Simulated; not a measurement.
Start from BAs in the zinc blende structure (space group F-43m, No. 216; a = 4.732 Å). Axes: x, y, z lie along the cube axes.

Structures relaxed with LDA/PAW, no spin-orbit coupling.

Base:

Simulated powder pattern, Co Kα, λ = 1.79026 Å (kinematic, ideal powder, no thermal factors, no anomalous dispersion; the 10 strongest lines at most, above 2 %, up to 2θ = 90°):

```tsv
2θ (°)	I/Imax (%)	hkl
38.25	100	(111)
44.46	39	(200)
64.69	39	(220)
77.71	40	(311)
81.88	9.7	(222)
```

Perturbation: biaxial strain +1.67 %, plane normal [111], relaxed out of plane (Cartesian); in-plane vectors clamped, the third vector and the atoms free.

After the change:

Simulated powder pattern, Co Kα, λ = 1.79026 Å (kinematic, ideal powder, no thermal factors, no anomalous dispersion; the 10 strongest lines at most, above 2 %, up to 2θ = 90°):

| 2θ (°) | d (Å) | I/Imax (%) | hkl |
|---|---|---|---|
| 37.69 | 2.771 | 100 | (1 -1 1) |
| 38.41 | 2.721 | 32 | (111) |
| 44.01 | 2.389 | 52 | (200) |
| 63.50 | 1.701 | 26 | (2 -2 0) |
| 64.49 | 1.678 | 25 | (220) |
| 76.26 | 1.450 | 13 | (3 -1 -1) |
| 76.72 | 1.442 | 26 | (3 -1 1) |
| 77.62 | 1.428 | 13 | (311) |
| 80.48 | 1.386 | 9.7 | (2 -2 2) |
| 82.27 | 1.361 | 3.1 | (222) |

The indices refer to the base's conventional cell; one index is shown for lines that coincide. The space group is now R3m (No. 160).

Stability against distortions was not tested.
